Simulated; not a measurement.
Zincblende BN under load (the stress lowers its space group to R3m), r2SCAN, rigid bands. Condition of this run: uniaxial stress along [111] of 9 GPa (compression positive) (the target of the relaxation). Band gap 4.98 eV, N_c = 2.15e19 cm⁻³ and N_v = 2.99e19 cm⁻³ at 300 K, direction-averaged conductivity masses of 0.379 mₑ (electrons) and 0.647 mₑ (holes). Take k_BT = 0.02585 eV.

A film of it is 5 nm thick. Estimate the confinement energies in an infinite well.

ħ²π²/(2m t²) = 0.376 eV·nm²/(m/mₑ × t²) gives 39.7 meV for electrons and 23.2 meV for holes, so the gap would widen to about 5.04 eV. Finite barriers and nonparabolic bands lower this, and with several valleys or bands the heaviest mass along the normal sets the lowest level, not this average.

Find the intrinsic carrier density and the intrinsic Fermi level.

n_i = √(N_c N_v) exp(−E_g/2k_BT) = 2.54e19 × exp(−96.32) = 3.7e-23 cm⁻³. The level lies (k_BT/2) ln(N_v/N_c) = 4 meV from mid-gap (positive towards the conduction band). Each 0.1 eV added to the gap lowers n_i by a factor of 6.9.

What thermal injection velocity √(2k_BT/πm) limits a ballistic channel?

8.74e6 cm/s for electrons and 6.69e6 cm/s for holes, a ratio of √(m_h/m_e) = 1.31, for dilute carriers and the averaged masses. Under this stress the holes' mass depends strongly on direction, so their velocity does too.

Rigid bands with the computed gap; masses take one relaxation time for all states. Spin-orbit coupling is left out. Geometry: cell and atoms relaxed with PBEsol.
